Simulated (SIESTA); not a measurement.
**A worked fit of the energy of slabs against their depth, with one run withheld: the (110) slab of CsBr (cut from a parent of space group no. 221; 8 atoms in the cell)**

```
CELL_PARAMETERS angstrom
      4.26855     0.00000     0.00000
      0.00000     6.03664     0.00000
      0.00000     0.00000    23.05489
ATOMIC_POSITIONS crystal
  Cs 0.00000 0.50000 0.30362
  Br 0.50000 0.00000 0.30362
  Cs 0.00000 0.00000 0.43454
  Br 0.50000 0.50000 0.43454
  Cs 0.00000 0.50000 0.56546
  Br 0.50000 0.00000 0.56546
  Cs 0.00000 0.00000 0.69638
  Br 0.50000 0.50000 0.69638
```
(The smallest cell of the table.)

Level of theory: GGA PBE, numerical atomic orbitals DZP, PseudoDojo PBE standard norm-conserving potentials (rewritten from UPF to PSML) run with SIESTA.

Base settings: XC.functional = GGA; XC.authors = PBE; potentials = PseudoDojo PBE standard; PAO.BasisSize = DZP; PAO.EnergyShift = 0.01 Ry; MeshCutoff = 300 Ry; kgrid.MonkhorstPack = 5 4 1; OccupationFunction = FD; ElectronicTemperature = 0.02 eV; MaxSCFIterations = 150.

The starting cell has typed, rounded lattice constants, without a prior relaxation at this level. The slab is cut from that crystal, and its faces are unrelaxed. Its lattice was rescaled by up to half a per cent. Spin polarisation is off, though cut faces can carry moments; a gap of a slab can lie between surface states. Values carry the incompleteness of an atom-centred basis.

Deep slabs follow E = 2Aγ + N·e, so a straight line through E against N gives the surface energy without a separate bulk run; a round N·e is taken off to keep the numbers short. The area A is 25.768 Å².

```
atoms N  E − N·(-533.026 eV) (eV)
-------  ------------------------
8                          0.3836
10                         0.3055
12                         0.2284
16                              ?
18                        -0.0009
```

Question: Fit the line to the 4 rows given and predict the withheld one.

Answer: Means: x̄ = 12.000, ȳ = 0.22915. Σ(x − x̄)(y − ȳ) = -2.151 and Σ(x − x̄)² = 56.00, so b = -0.03841 and a = ȳ − b·x̄ = 0.69007; γ = a/2A = 0.215 J/m² (unrelaxed) and e = -533.0644 eV per atom. The largest residual of the fitted rows is 0.00081. At x = 16 the line gives 0.0755 eV. The run gave 0.0755 eV, a miss of 0.0000 eV. The table is a window of a longer ladder. The rows were chosen because the form fits them, the withheld one included, so this shows the method and is no test of the form.

Left out of this page: 3 runs of the series outside the window shown, repeating another row's setting, or not comparable.
